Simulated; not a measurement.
Starting geometry of a relaxation of a model of amorphous In24O37Zn, as a machine-learned potential (CHGNet) left it. It is a model cell: composition and starting density were chosen by hand, and all elements were melted together.

```
In24ZnO37
1.0
    9.56761     0.00000     0.00000
    0.00000     9.56761     0.00000
    0.00000     0.00000     9.56761
In O Zn
24 37 1
Direct
  0.02989   0.07387   0.84213
  0.75334   0.09730   0.13234
  0.86562   0.34884   0.67769
  0.82516   0.76992   0.08541
  0.31765   0.59273   0.55742
  0.59432   0.58454   0.25408
  0.27109   0.49742   0.19933
  0.13356   0.16759   0.19407
  0.32350   0.89878   0.67700
  0.20189   0.81988   0.28640
  0.38570   0.04418   0.97627
  0.45203   0.18121   0.30825
  0.90011   0.43381   0.03245
  0.22648   0.35928   0.84870
  0.56277   0.35279   0.00490
  0.45395   0.70258   0.95587
  0.96767   0.75963   0.58212
  0.54865   0.20522   0.67760
  0.88171   0.07936   0.45542
  0.72635   0.93002   0.79547
  0.97504   0.46270   0.36846
  0.57341   0.89074   0.42848
  0.64622   0.60478   0.63048
  0.10624   0.72049   0.90894
  0.45076   0.09985   0.51226
  0.77707   0.12582   0.65921
  0.81177   0.50245   0.23221
  0.38208   0.69028   0.18414
  0.95024   0.87469   0.76780
  0.67629   0.07354   0.34847
  0.16486   0.71111   0.68088
  0.42721   0.25989   0.86228
  0.93091   0.14179   0.25023
  0.05051   0.77681   0.12273
  0.52005   0.55481   0.46113
  0.28917   0.85814   0.90688
  0.18834   0.15885   0.97703
  0.87071   0.99220   0.98229
  0.47020   0.38959   0.21029
  0.17930   0.07231   0.67748
  0.69608   0.78146   0.27400
  0.87327   0.55406   0.56305
  0.02124   0.90307   0.42752
  0.36240   0.82116   0.46901
  0.07672   0.39420   0.16368
  0.65723   0.39843   0.71884
  0.25166   0.27437   0.34829
  0.50746   0.00439   0.77619
  0.27240   0.39278   0.64022
  0.25801   0.54478   0.96328
  0.53701   0.13554   0.10484
  0.29765   0.01221   0.20929
  0.76375   0.27250   0.99112
  0.90453   0.62219   0.92400
  0.46145   0.68520   0.72712
  0.16218   0.59462   0.37987
  0.63682   0.84348   0.97716
  0.98567   0.28161   0.50367
  0.61143   0.56193   0.02284
  0.00512   0.31662   0.84003
  0.71998   0.81659   0.59202
  0.20361   0.22548   0.54149
```

Computed with PBE, scalar-relativistic without spin-orbit coupling (plane waves to 420 eV, PAW). Sampling: the zone centre alone; Fermi-Dirac width 0.02 eV; no spin polarisation. The cell may change its volume, not its shape.

Bonds are counted up to In-In 3.12 Å, In-O 2.68 Å, In-Zn 2.90 Å, O-O 1.58 Å, O-Zn 2.26 Å, Zn-Zn 2.68 Å. Two cations that share two anions don't count as bonded, nor two that share one unless they lie closer than In-In 3.04 Å, In-Zn 2.82 Å, Zn-Zn 2.61 Å.

### Question
What does the relaxation do?

### Answer
The energy falls by 9 meV/atom in 17 steps, and the largest force component goes from 0.28 to 0.016 eV/Å. Self-consistency was reached. The volume changes by +0.7 %, to 881.8 Å³ (the energy change holds a step of up to some meV/atom where a fresh plane-wave basis is taken at the new cell). Stress components of up to 1.6 GPa stay. Mean coordination at one set of cut-offs (metal atoms count anions alone where O, N, F or Cl are present): In 5.42 to 5.46, O 3.62 to 3.68, Zn 4.00 to 5.00.

### Question
How do the atoms move (Å, apart from the cell's own change and a common shift)?

### Answer

| atom | dx | dy | dz |
|---|---|---|---|
| In18 | -0.56 | 0.36 | 0.02 |
| O26 | 0.53 | -0.17 | 0.17 |
| O35 | 0.21 | 0.53 | -0.11 |
| O25 | -0.41 | 0.27 | 0.05 |
| In22 | 0.13 | -0.35 | -0.09 |
| O46 | 0.00 | -0.14 | -0.31 |
| O55 | 0.14 | -0.27 | 0.01 |
| O32 | -0.16 | 0.09 | 0.23 |
| O29 | 0.16 | -0.12 | 0.21 |
| In9 | -0.05 | 0.26 | -0.10 |
| O57 | -0.03 | -0.17 | -0.22 |
| O49 | 0.27 | -0.03 | 0.00 |
| O41 | 0.10 | 0.00 | -0.24 |
| O48 | -0.03 | 0.25 | -0.06 |
| O30 | -0.08 | -0.13 | 0.20 |
| In4 | 0.06 | 0.09 | -0.22 |
| O53 | -0.02 | -0.03 | 0.21 |
| O38 | -0.21 | 0.04 | 0.00 |
| O40 | -0.05 | 0.19 | 0.05 |
| In1 | -0.19 | 0.03 | -0.06 |
| In15 | -0.03 | -0.12 | 0.16 |
| O33 | -0.02 | -0.18 | 0.07 |
| In20 | -0.14 | 0.11 | -0.06 |
| In2 | -0.07 | -0.07 | 0.16 |
| O37 | -0.17 | -0.06 | -0.02 |
| O36 | 0.13 | 0.00 | -0.13 |
| In12 | -0.13 | -0.11 | 0.02 |
| In17 | 0.09 | -0.02 | 0.14 |
| In23 | 0.16 | -0.03 | 0.04 |
| In5 | 0.13 | 0.10 | 0.02 |
| O47 | -0.08 | 0.07 | -0.13 |
| In6 | 0.10 | -0.05 | -0.12 |
| In19 | 0.06 | -0.13 | 0.06 |
| O27 | -0.01 | -0.11 | 0.09 |
| O51 | -0.07 | -0.12 | 0.06 |
| O43 | 0.07 | -0.09 | 0.09 |
| O59 | 0.02 | -0.13 | -0.05 |
| O39 | 0.03 | -0.02 | 0.13 |
| O31 | 0.13 | 0.00 | -0.01 |
| In16 | 0.02 | -0.11 | -0.07 |
| In11 | -0.13 | 0.01 | 0.03 |
| In8 | -0.11 | 0.04 | -0.06 |
| In14 | -0.12 | 0.02 | -0.02 |
| O44 | 0.04 | 0.12 | 0.02 |
| Zn62 | 0.00 | 0.06 | -0.10 |
| In3 | 0.02 | -0.09 | -0.07 |
| O61 | 0.10 | 0.02 | 0.05 |
| O52 | -0.12 | 0.01 | 0.00 |
| O42 | 0.07 | 0.01 | 0.08 |
| O60 | -0.08 | 0.08 | 0.01 |
| O56 | 0.10 | 0.00 | 0.02 |
| In13 | -0.07 | 0.03 | 0.03 |
| O58 | 0.03 | 0.01 | -0.08 |
| In24 | 0.08 | 0.02 | 0.00 |
| In21 | 0.07 | 0.04 | 0.01 |
| O45 | -0.05 | 0.04 | -0.03 |
| O34 | 0.06 | 0.01 | -0.02 |
| O54 | 0.05 | -0.02 | 0.01 |
| O28 | 0.02 | -0.01 | -0.04 |
| In7 | 0.01 | -0.02 | -0.02 |
| O50 | -0.02 | 0.00 | -0.01 |
| In10 | 0.01 | -0.01 | 0.00 |
